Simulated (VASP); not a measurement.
SiC: band gap against strain

SiC (zinc blende, F-43m, 10.159 Å³/atom and stress up to 0.16 GPa in the relaxed cell, cube axes along x, y and z) under a strain ε along a cube axis (axis z), the other axes held. LDA in VASP (plane waves, PAW), 600 eV, 12×12×12 Γ-centred mesh, Gaussian smearing 0.05 eV; ions are relaxed, or left where forces stay under 0.02 eV/Å, within the symmetry of each cell. Gaps are the smallest on the run's k-mesh, which can miss an edge that lies off it, without spin-orbit coupling; in all rows the valence edge lies at Γ and the conduction edge at about 1.5 Å⁻¹ from Γ.

Here s stands for strain and Eg for gap.

```csv
strain (%),gap (eV)
0.00,1.29
0.50,1.27
1.00,1.25
1.50,1.22
3.00,?
```

Question: Using a straight line, estimate the missing Eg at s = 3.00 from the other rows, showing the fit.

Answer: Means: s 0.75000, Eg 1.258. About the means, the sum of products is -0.057500 and the sum of squares of s is 1.2500; the slope is their ratio. Least squares gives Eg = 1.292 - 0.0460·s. Residuals (row less fit): -0.002, 0.001, 0.004, -0.003; standard error 0.004 (degrees of freedom: 2). Over these rows the gap moves by -4.6 ± 0.3 eV per unit strain. At the withheld row, Eg = 1.292 - 0.0460 × 3.0 = 1.154 eV. The calculation gives 1.16 eV, 0.006 eV above the prediction (4.6 % of the range of Eg in the table). The row lies outside the fitted rows, so this is an extrapolation. The scatter of the fitted rows lies at the last printed digit.

Rows are the converged runs of the series near zero and its far end; series whose fitted rows scatter by over a few per cent of the range, as at a crossing or softening among them, aren't shown in this form, nor equations of state whose B0' disagrees with the runs' pressures. Most that stay on the fit to the last digits aren't either.
